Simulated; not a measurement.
Cell and atoms of liquid or glassy (it is in mid-quench) Hf$_{18}$O$_{33}$N$_{2}$: The frame is taken from the quench, at a set temperature of 2392 K (mean kinetic temperature of the ramp that ends there 2524 K), run with the CHGNet potential and a short-range wall. O and N atoms were pushed apart under 1.9 Å during the dynamics, to hinder bonds among them. The volume is set by the preparation, not predicted. It is a model cell: composition and starting density were chosen by hand, and all elements were melted together. The stretch lasted under a few ps.

```
CELL_PARAMETERS angstrom
      8.80429     0.00000     0.00000
      0.00000     8.80429     0.00000
      0.00000     0.00000     8.80429
ATOMIC_POSITIONS crystal
  Hf 0.77214 0.15368 0.54221
  Hf 0.47246 0.37899 0.35687
  Hf 0.44090 0.86972 0.52187
  Hf 0.58175 0.01220 0.19341
  Hf 0.13007 0.91971 0.77334
  Hf 0.91256 0.51943 0.71351
  Hf 0.58293 0.62962 0.99374
  Hf 0.69682 0.91574 0.81064
  Hf 0.81828 0.28449 0.99656
  Hf 0.19089 0.44580 0.01165
  Hf 0.96794 0.91776 0.16118
  Hf 0.44355 0.23719 0.76425
  Hf 0.15379 0.11286 0.49436
  Hf 0.90344 0.47952 0.32393
  Hf 0.27459 0.56015 0.65401
  Hf 0.99168 0.81154 0.48073
  Hf 0.32442 0.68863 0.23852
  Hf 0.22279 0.12042 0.08369
  O  0.89510 0.75399 0.74055
  O  0.60290 0.85377 0.01642
  O  0.82239 0.44170 0.14165
  O  0.25354 0.29141 0.59636
  O  0.31558 0.03567 0.61645
  O  0.22582 0.11793 0.83405
  O  0.50826 0.84364 0.29303
  O  0.13040 0.48793 0.81449
  O  0.04297 0.25923 0.01840
  O  0.41533 0.15916 0.30263
  O  0.94396 0.29532 0.43435
  O  0.08666 0.62663 0.56521
  O  0.90703 0.73513 0.29432
  O  0.47535 0.46137 0.76112
  O  0.23503 0.85785 0.39407
  O  0.65011 0.23410 0.17865
  O  0.62307 0.14665 0.87404
  O  0.50472 0.53150 0.18756
  O  0.56573 0.76614 0.73321
  O  0.40389 0.59857 0.45053
  O  0.83450 0.29444 0.73778
  O  0.79601 0.97986 0.35511
  O  0.35209 0.64936 0.01030
  O  0.35268 0.30979 0.99873
  O  0.31516 0.77655 0.73619
  O  0.75111 0.51945 0.89333
  O  0.33761 0.93653 0.10183
  O  0.80162 0.99612 0.05923
  O  0.08314 0.88356 0.98275
  O  0.63238 0.32271 0.49579
  O  0.82084 0.58442 0.50663
  O  0.08758 0.07234 0.26453
  O  0.14893 0.50293 0.24176
  N  0.58911 0.07302 0.63630
  N  0.97455 0.03594 0.63908
```

Method: PBE, scalar-relativistic without spin-orbit coupling (plane waves to 420 eV, PAW). Sampling: the zone centre alone; Fermi-Dirac width 0.1 eV; no spin polarisation.

### Question
What static pressure (without the ions' kinetic part) does the frame have on this sampling and cutoff?

### Answer
6.67 GPa

### Question
What forces act on the atoms?

### Answer

```tsv
atom	Fx	Fy	Fz
Hf1	2.40	0.35	-1.31
Hf2	2.39	-2.74	-0.11
Hf3	2.02	0.39	3.55
Hf4	2.40	3.91	-3.23
Hf5	2.42	0.46	1.07
Hf6	-3.38	-0.34	-1.17
Hf7	-1.59	-0.59	-2.12
Hf8	0.67	1.96	-0.79
Hf9	-4.46	-2.70	-2.47
Hf10	0.59	1.54	2.91
Hf11	-3.24	-1.22	2.15
Hf12	-0.30	-1.78	-0.26
Hf13	-0.91	4.10	-1.35
Hf14	3.72	1.42	4.57
Hf15	5.06	-0.46	0.49
Hf16	-3.64	-1.57	2.04
Hf17	0.68	1.77	-0.78
Hf18	4.11	-1.28	-1.20
O19	0.50	1.97	0.34
O20	-0.44	-2.64	-0.67
O21	-1.25	1.65	-2.10
O22	0.73	3.21	-1.31
O23	0.29	-2.53	-1.39
O24	0.05	-0.59	2.88
O25	-1.25	-4.29	4.84
O26	-2.49	0.77	-1.98
O27	-0.37	0.90	0.53
O28	-2.40	0.44	0.32
O29	1.40	-0.74	0.10
O30	-0.18	-0.14	-1.24
O31	1.63	-0.66	-2.55
O32	-1.48	-0.08	0.13
O33	-2.49	-0.74	1.05
O34	0.50	0.55	-0.34
O35	0.09	0.65	3.16
O36	0.95	0.00	1.20
O37	1.26	-0.21	-0.89
O38	-1.01	-0.22	0.50
O39	1.29	0.81	0.61
O40	-0.17	0.91	1.45
O41	-2.54	-1.00	0.09
O42	0.65	-1.24	0.83
O43	-3.04	-1.10	-1.86
O44	1.33	-0.12	-0.47
O45	0.16	0.33	0.28
O46	0.37	2.50	-1.77
O47	0.16	-0.21	0.43
O48	-1.86	2.25	-1.57
O49	-0.46	0.08	1.13
O50	0.06	0.77	0.48
O51	0.57	1.07	-0.68
N52	-0.76	-4.03	-1.16
N53	1.28	-1.52	-2.36
```
(forces in eV/Å)
